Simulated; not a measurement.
**MoP: point defects**

Take a 20-atom supercell of MoP (space group P-6m2, No. 187; a = 3.206 Å, c = 3.174 Å) at its relaxed geometry as the base.

One neutral defect a cell, atoms relaxed at fixed cell.

Level of theory: DFT with PBEsol, PAW potentials and a 420 eV plane-wave cutoff, no spin-orbit coupling, earlier PAW set.

```tsv
case	pressure	largest displacement of a host atom from its site in the perfect cell	energy gained by relaxation
perfect supercell	0.0 GPa	–	–
S on a P site, symmetric start	-0.2 GPa	0.01 Å	0.01 eV
Si on a P site, symmetric start	1.1 GPa	0.03 Å	0.07 eV
N on a P site, symmetric start	-6.8 GPa	0.12 Å	0.49 eV
P vacancy, symmetric start	-4.3 GPa	0.07 Å	0.16 eV
Li interstitial (started 2.01 Å from the nearest host atom)	6.2 GPa	0.15 Å	–
```

In so small a cell the defect repeats every few ångströms: this is an ordered compound, not a dilute defect. Defects with a symmetric start kept the site's symmetry and may sit on a saddle; the others started slightly shaken. All final runs are without spin polarisation. An odd electron count without spin: Mo10P9S, MoP, Mo10SiP9, Mo10P9 and LiMo10P10.
